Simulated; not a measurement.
## Cs2NaBiF6, pressure series

Base system: Cs2NaBiF6 (space group Fm-3m, No. 225; a = 9.154 Å).

Cell and atoms are relaxed at each pressure.

Method: PBEsol, no SOC.

Notes on the quantities. enthalpy: H = E + PV relative to the base's energy.

```tsv
variant	band gap	enthalpy	volume per atom
base	4.96 eV	–	19.17 Å³
pressure −2 GPa	4.92 eV	-0.25 eV/atom	20.63 Å³
pressure −1 GPa	4.95 eV	-0.12 eV/atom	19.80 Å³
pressure 0.3 GPa	4.96 eV	+0.04 eV/atom	19.01 Å³
pressure 0.7 GPa	4.96 eV	+0.08 eV/atom	18.80 Å³
pressure 1.5 GPa	4.95 eV	+0.18 eV/atom	18.43 Å³
pressure 3 GPa	4.94 eV	+0.35 eV/atom	17.84 Å³
pressure 5 GPa	4.92 eV	+0.56 eV/atom	17.20 Å³
pressure 7.5 GPa	4.89 eV	+0.83 eV/atom	16.56 Å³
pressure 10 GPa	4.87 eV	+1.08 eV/atom	16.04 Å³
```

With Bi present, leaving out spin-orbit coupling can change the band edges. Load acts through the strain it causes; cell and atoms are relaxed under it. No phonon test of stability was made. Competing high-pressure phases were not computed.
